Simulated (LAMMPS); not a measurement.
Atomistic model of a symmetric tilt boundary about [001] in Ni (fcc), boundary plane (410) of one grain on (4-10) of the other.

Computed with classical force field (static), pair style meam, file Ni.meam, run in LAMMPS.

Starting crystal:

```
Ni
1.0
    3.52000     0.00000     0.00000
    0.00000     3.52000     0.00000
    0.00000     0.00000     3.52000
Ni
4
Cartesian
  0.00000   0.00000   0.00000
  0.00000   1.76000   1.76000
  1.76000   0.00000   1.76000
  1.76000   1.76000   0.00000
```

**Question.** What does the simulation give for the boundary energy (lowest found), the excess volume?

**Answer.** boundary energy (lowest found): 1.38 J/m²; excess volume: 0.36 Å.

Caution: the lowest energy was reached by 1 of 61 starts, so a lower structure may have been missed.
